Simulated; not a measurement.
# A computed series for GaN: response to strain

Start from GaN in the wurtzite structure (space group P6_3mc, No. 186; a = 3.183 Å, c = 5.185 Å). Axes: x lies along a and z along c of the hexagonal cell.

Strains are applied to the cell and any free atomic positions relax.

All numbers come from PBEsol (PAW; 420 eV plane waves; no SOC).

Candidates:
(a) uniaxial strain ε_zz = −1.20 %
(b) uniaxial strain ε_zz = −0.60 %
(c) uniaxial strain ε_zz = −3.00 %
(d) uniaxial strain ε_zz = −1.80 %
(e) uniaxial strain ε_zz = −2.40 %

Notes on the quantities. energy relative to the base: free energy F.

**Question.** Order them by energy relative to the base, lowest first.

**Answer.** (b) uniaxial strain ε_zz = −0.60 % (+0.5 meV/atom), (a) uniaxial strain ε_zz = −1.20 % (+2.0 meV/atom), (d) uniaxial strain ε_zz = −1.80 % (+4.4 meV/atom), (e) uniaxial strain ε_zz = −2.40 % (+8.0 meV/atom), (c) uniaxial strain ε_zz = −3.00 % (+12 meV/atom)

Stability against distortions was not tested.
